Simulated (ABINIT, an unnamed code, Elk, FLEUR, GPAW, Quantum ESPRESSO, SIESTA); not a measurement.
**Code comparison for AlN (F-43m, 2 atoms in the cell)**

Self-consistent single point.

```
AlN
1.0
    0.00000     2.19382     2.19382
    2.19382     0.00000     2.19382
    2.19382     2.19382     0.00000
Al N
1 1
Direct
  0.00000   0.00000   0.00000
  0.75000   0.75000   0.75000
```

Shared settings, as the unnamed code writes them: kpoints.mp_grid.grid = 4 4 4; scf.occupations.method = fermi_dirac; scf.occupations.width = 0.0037 Ry. Potentials and cutoffs stand in the table.

```
code                                                                                                                                model  gap on the mesh (eV)           cutoff
----------------  -----------------------------------------------------------------------------------------------------------------------  --------------------  ---------------
ABINIT                                                                                                        PBE, PAW (JTH v2.0 PBE PAW)                 3.267            26 Ha
unnamed                                                                                                                    PBE, PAW files                 3.291          30.9 Ry
Quantum ESPRESSO                                                          PBE, PseudoDojo standard norm-conserving (PBE) pseudopotentials                 3.291            85 Ry
SIESTA            GGA PBE, numerical atomic orbitals DZP, PseudoDojo PBE standard norm-conserving potentials (rewritten from UPF to PSML)                 3.266      grid 350 Ry
GPAW                                                                                         PBE, GPAW PAW datasets PBE (gpaw-data 1.0.1)                 3.275           950 eV
FLEUR                                                                        PBE, all-electron FLAPW (FLEUR), scalar-relativistic valence                 3.302  Kmax 4.5 1/bohr
Elk                                                          PBE, all-electron FP-LAPW, Elk's shipped species files, default APW+lo basis                 3.252         rgkmax 7
```

Gaps are read on the mesh.

The spread over the programs that give each value: gap on the mesh within 0.050 eV.

SIESTA uses small atom-centred bases, whose incompleteness enters pressures, forces and empty levels differently from a plane-wave cutoff. FLEUR and Elk treat all electrons, but the usual bases taken here (sphere radii, linearisation, local orbitals, empty states) were not tested for convergence, so the values are no reference for the others.

On the base mesh (9 9 9) the same programs gave: the unnamed code pressure 2.09 GPa (with a Pulay correction for the finite cutoff; 1.60 GPa without it, as Quantum ESPRESSO and ABINIT print theirs), gap on the mesh 3.500 eV; Quantum ESPRESSO pressure 1.73 GPa, gap on the mesh 3.498 eV; ABINIT pressure 2.49 GPa, gap on the mesh 3.475 eV; GPAW gap on the mesh 3.483 eV; Elk gap on the mesh 3.461 eV; FLEUR gap on the mesh 3.509 eV; SIESTA pressure 3.70 GPa, gap on the mesh 3.483 eV.

The gap is indirect, from Γ to X. The Γ-centred 4 4 4 mesh holds X, while the 9 9 9 mesh misses it and so gives too large a gap, though it is denser. The table compares the programs at equal settings.

The starting cell comes from a database of computed structures (which also holds hypothetical and non-ambient phases and stackings), without a prior relaxation at this level. Its lattice was rescaled by a random factor within 2.5 % of one.

Left out of this page: CP2K (on another mesh).

Keys are those of the unnamed code.
